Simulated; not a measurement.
A 72-atom cell of Si on the Ta site in epsilon TaN, charge 0, off equilibrium (a step of a relaxation). Computed with PBE, PAW (plane waves to 420 eV). 4×4×4 Γ-centred k-points, no spin polarisation. The relaxation began from host sites. No random moves were made, so the site's symmetry is held.

```
72
Lattice="10.455 0.000 0.000 -5.227 9.054 0.000 0.000 0.000 8.764" Properties=species:S:1:pos:R:3 pbc="T T T"
Ta    -0.001     0.006     0.011
Si     0.000     3.018     1.461
Ta     2.574     1.514     1.461
N     -0.994     1.803     0.020
N      2.049    -0.006     0.001
N      1.549     2.764     0.020
Ta    -0.001     0.006     2.911
Ta     0.000     3.018     4.380
Ta     2.601     1.516     4.373
N     -0.994     1.803     2.902
N      2.049    -0.006     2.920
N      1.549     2.764     2.902
Ta    -0.001     0.001     5.843
Ta     0.000     3.018     7.306
Ta     2.601     1.516     7.313
N     -1.029     1.772     5.843
N      2.048     0.001     5.843
N      1.594     2.750     5.843
Ta    -2.608     4.524     0.011
Ta    -2.608     7.535     1.461
Ta     0.016     5.999     1.461
N     -3.637     6.300    -0.004
N     -0.555     4.486     0.020
N     -1.018     7.267     0.003
Ta    -2.608     4.524     2.911
Ta    -2.608     7.544     4.384
Ta     0.000     6.021     4.373
N     -3.637     6.300     2.926
N     -0.555     4.486     2.902
N     -1.018     7.267     2.918
Ta    -2.612     4.527     5.843
Ta    -2.608     7.544     7.302
Ta     0.000     6.021     7.313
N     -3.638     6.301     5.843
N     -0.565     4.532     5.843
N     -1.019     7.275     5.843
Ta     5.227     0.000     0.004
Ta     5.216     3.018     1.461
Ta     7.865     1.541     1.461
N      4.189     1.775     0.003
N      7.284     0.012     0.003
N      6.811     2.755     0.001
Ta     5.227     0.000     2.917
Ta     5.224     3.014     4.384
Ta     7.854     1.516     4.373
N      4.189     1.775     2.918
N      7.284     0.012     2.918
N      6.811     2.755     2.920
Ta     5.227     0.000     5.843
Ta     5.224     3.014     7.302
Ta     7.854     1.516     7.313
N      4.196     1.772     5.843
N      7.277     0.007     5.843
N      6.817     2.753     5.843
Ta     2.609     4.523     0.011
Ta     2.619     7.555     1.461
Ta     5.227     6.036     1.461
N      1.594     6.304     0.001
N      4.661     4.527    -0.004
N      4.203     7.281    -0.004
Ta     2.609     4.523     2.911
Ta     2.612     7.550     4.384
Ta     5.227     6.036     4.384
N      1.594     6.304     2.920
N      4.661     4.527     2.926
N      4.203     7.281     2.926
Ta     2.613     4.526     5.843
Ta     2.612     7.550     7.302
Ta     5.227     6.036     7.301
N      1.589     6.300     5.843
N      4.662     4.527     5.843
N      4.203     7.280     5.843
```

### Question
Which atoms (counted from 1) feel the largest forces, and how much energy is released by the end of this relaxation?

### Answer

| atom | Fx | Fy | Fz | size (eV/Å) |
|---|---|---|---|---|
| N6 | -0.18 | 0.02 | 0.26 | 0.32 |
| N12 | -0.18 | 0.02 | -0.26 | 0.32 |
| N29 | 0.07 | -0.17 | -0.26 | 0.32 |
| N23 | 0.07 | -0.17 | 0.26 | 0.32 |
| N10 | 0.11 | 0.14 | -0.26 | 0.32 |
| N4 | 0.11 | 0.14 | 0.26 | 0.32 |
Relaxation lowers the energy by 0.078 eV.
